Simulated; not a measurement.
Response to strain in KI

Base system: KI in the rock salt structure (space group Fm-3m, No. 225; a = 7.182 Å). Axes: x, y, z lie along the cube axes.

Strains are applied to the cell and any free atomic positions relax.

Method: PBE (PAW; 420 eV plane waves; no spin-orbit coupling).

Notes on the quantities. energy relative to the base: free energy F; pressure: mean of the normal stresses, compression positive.

| variant | band gap | energy relative to the base | volume per atom | pressure |
|---|---|---|---|---|
| base | 3.86 eV | 0 meV/atom | 46.32 Å³ | 0.00 GPa |
| uniaxial strain ε_zz = −3.00 % | 3.92 eV | (withheld) | 44.93 Å³ | 0.38 GPa |
| uniaxial strain ε_zz = −2.50 % | (withheld) | +2.5 meV/atom | 45.16 Å³ | 0.31 GPa |
| uniaxial strain ε_zz = −2.00 % | 3.90 eV | +1.5 meV/atom | 45.39 Å³ | 0.24 GPa |
| uniaxial strain ε_zz = −1.00 % | 3.88 eV | +0.4 meV/atom | 45.85 Å³ | 0.11 GPa |
| uniaxial strain ε_zz = +0.50 % | 3.84 eV | +0.1 meV/atom | 46.55 Å³ | -0.05 GPa |
| uniaxial strain ε_zz = +1.00 % | 3.83 eV | +0.3 meV/atom | 46.78 Å³ | -0.10 GPa |
| uniaxial strain ε_zz = +2.00 % | 3.81 eV | +1.3 meV/atom | 47.24 Å³ | -0.19 GPa |
| uniaxial strain ε_zz = +2.50 % | 3.80 eV | +1.9 meV/atom | 47.47 Å³ | -0.23 GPa |
| uniaxial strain ε_zz = +3.00 % | 3.79 eV | (withheld) | 47.70 Å³ | -0.27 GPa |

Some entries are withheld; estimate them.


- uniaxial strain ε_zz = −3.00 %, energy relative to the base: +3.6 meV/atom
- uniaxial strain ε_zz = −2.50 %, band gap: 3.91 eV
- uniaxial strain ε_zz = +3.00 %, energy relative to the base: +2.7 meV/atom

With I present, leaving out spin-orbit coupling can change the band edges. Semilocal Kohn–Sham gaps tend to fall short of experiment. No phonon test of stability was made.
